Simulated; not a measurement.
For Ti₃Al (P6₃/mmc, No. 194), PBEsol (plane waves, PAW) gives:

```
Quantity                               Value
------------------------------  ------------
equilibrium lattice constant a       5.687 Å
c axis length                        4.607 Å
cohesive energy                 5.61 eV/atom
```

Problem. What does r²SCAN+rVV10 (PAW) give for the same quantities?

Solution. 
- lattice constant a: 5.735 Å (rises by 0.8 %)
- lattice parameter c: 4.622 Å (rises by 0.3 %)
- cohesive energy: 4.92 eV/atom (shrinks by 0.69 eV/atom)

Changes are worked out from the printed values.

The cohesive energies are taken against free atoms, and the Ti atom isn't in the same state at both levels: it was run with 2 unpaired electrons under PBEsol (as in the real atom's triplet ground state) and with 4 under r²SCAN+rVV10. The change in cohesive energy therefore includes this change of the atom's state.

Unless a cell is named, each level is at its own relaxed cell (PBEsol 16.13, r²SCAN+rVV10 16.45 Å³/atom).

The crystal itself was run without spin with PBEsol, r²SCAN+rVV10; a magnetic state was not tried in these runs.

The program's density-functional and Hartree–Fock values are scalar-relativistic unless marked +SOC, with PAW data made under PBE.
